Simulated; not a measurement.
Base system: Rb in the bcc (W type) structure (space group Im-3m, No. 229; a = 5.671 Å).

The other end (x = 1) is Li in the bcc (W type) structure (space group Im-3m, No. 229): 20.27 Å³/atom, gap zero.

The values are results of PBE (PAW; 420 eV plane waves; spin-orbit coupling left out), not measurements.

Base values:

| Item | Result |
|---|---|
| Volume per atom | 91.19 Å³ |
| Band gap | zero |

Perturbation: a fraction x = 0.75 of the Rb sites is given to Li, ordered in a cell of 4 atoms (starting symmetry R-3m) and fully relaxed.

Starting cell:

```yaml
crystal:
  lattice:
    - [-2.11789, 2.11789, 2.11789]
    - [-2.11789, -6.35367, 2.11789]
    - [6.35367, 2.11789, 2.11789]
  atoms:
    - { symbol: Li, position: [0.00000, 0.00000, 0.00000] }
    - { symbol: Li, position: [0.50000, 0.50000, 0.00000] }
    - { symbol: Rb, position: [0.00000, 0.50000, 0.50000] }
    - { symbol: Li, position: [0.50000, 0.00000, 0.50000] }
```

Question: Estimate the effect on the mixing energy.

Answer: The mixing energy is +0.25 eV/atom (to 0.01 eV only: unlike meshes or grids).

Question: What happens to the volume per atom?

Answer: The volume per atom drops by 56.64 Å³ (91.19 Å³ → 34.55 Å³).

Question: What does the calculation give for the band gap after the change?

Answer: The band gap remains zero.

These are small ordered cells, not random alloys; other orderings at the same x differ. Whether these cells are dynamically stable was not tested. All final runs are without spin polarisation.
